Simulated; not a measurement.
A computed series for CdS: response to strain

Consider CdS in the wurtzite structure (space group P6_3mc, No. 186).

```xyz
4
Lattice="4.1235 0.0000 0.0000 -2.0617 3.5710 0.0000 0.0000 0.0000 6.7111" Properties=species:S:1:pos:R:3 pbc="T T T"
Cd     2.0617     1.1903     0.0054
Cd     0.0000     2.3807     3.3609
S      2.0617     1.1903     4.1904
S      0.0000     2.3807     0.8349
```

Cartesian axes are those of the cell as printed.

Strains are applied to the cell and any free atomic positions relax; under biaxial strain the out-of-plane vector relaxes too; under stress the whole cell relaxes.

All numbers come from PBEsol (plane waves to 420 eV, PAW, scalar-relativistic without spin-orbit coupling).

Notes on the quantities. energy relative to the base: free energy F; pressure: mean of the normal stresses, compression positive.

```tsv
change	volume per atom	energy relative to the base	pressure
base	24.71 Å³	0 meV/atom	0.00 GPa
biaxial strain +0.79 %, plane normal [001], relaxed out of plane	24.91 Å³	–	___
uniaxial strain ε_xx = −1.54 %	24.32 Å³	+1.6 meV/atom	0.97 GPa
uniaxial strain ε_yy = −1.19 %	24.41 Å³	+1.0 meV/atom	0.74 GPa
uniaxial stress, 1 GPa tension along z	24.83 Å³	+1.1 meV/atom	–
tensor shear ε_xy = −1.10 %	24.70 Å³	___	-0.01 GPa
```

### Question
Complete the table.

### Answer

- biaxial strain +0.79 %, plane normal [001], relaxed out of plane, pressure: -0.49 GPa
- tensor shear ε_xy = −1.10 %, energy relative to the base: +0.6 meV/atom

Stability under load was not tested beyond the relaxation.

The program is a quantum-chemistry and plane-wave code.
